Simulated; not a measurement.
# rock-salt TaN (not the ground-state phase): the defect H interstitial

The numbers are results of PBE, PAW (plane waves to 420 eV), not measurements. Cell and caveats: 64-site cell; 4×4×4 shifted k-points; start: void with 4N4Ta nearest; no spin–orbit coupling; finite-size errors of tenths of an eV; the relaxation kept the symmetry of the starting site; relaxed from one start, so a lower configuration may exist.

Neighbours after relaxation, in Å: of the H atom: Ta 1.83, Ta 1.83, Ta 1.83, Ta 1.83, N 2.10, N 2.10, N 2.10, N 2.10.

The name describes the start; the neighbours show where the added atom ended. Atoms far from the H atom moved too, and by more than the Ta atoms next to it: the rock-salt lattice itself distorted once the defect lowered its symmetry. The largest move below is that of the four N atoms next to H, but with the whole lattice distorted it is not a measure of the strain around H alone.

| charge | moment (μB) | point group | largest move off a lattice site (Å) |
|---|---|---|---|
| 0 | not spin-polarised | Td | 0.19 |

Point groups are those of the whole cell at tolerances of 0.03 and 0.1 Å ("near" where only the looser one holds); none is given for unsettled states.
